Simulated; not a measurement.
The reference is Re in the hcp (Mg type) structure (space group P6_3/mmc, No. 194; a = 2.7764 Å, c = 4.4809 Å; relaxed with 0.1 eV smearing). Axes: x lies along a and z along c of the hexagonal cell.

Structures relaxed with PBE/PAW, no spin-orbit coupling.

Base:

Simulated powder pattern, Cu Kα, λ = 1.54184 Å (kinematic, ideal powder, no thermal factors, no anomalous dispersion; the 8 strongest lines at most, above 2 %, up to 2θ = 90°):

```tsv
2θ (°)	I/Imax (%)	hkl
37.40	24	(100)
40.25	26	(002)
42.68	100	(101)
56.11	15	(102)
67.47	18	(110)
74.83	20	(103)
81.58	22	(112)
83.20	15	(201)
```

After one change:

Simulated powder pattern, Cu Kα, λ = 1.54184 Å (kinematic, ideal powder, no thermal factors, no anomalous dispersion; the 8 strongest lines at most, above 2 %, up to 2θ = 90°):

```csv
2θ (°),I/Imax (%)
37.26,24
40.25,39
42.55,100
42.68,49
67.37,18
74.74,20
81.49,21
82.85,15
```

**Question.** Which change produced these results?
A. uniaxial strain ε_xx = +2.00 %
B. uniaxial strain ε_xx = −0.50 %
C. uniaxial strain ε_xx = +0.50 %
D. uniaxial strain ε_xx = +1.00 %

**Answer.** C, uniaxial strain ε_xx = +0.50 %. Its volume per atom is 15.03 Å³ against 14.96 Å³, and its space group is Cmcm (No. 63).

Stability against distortions was not tested. All final runs are without spin polarisation.
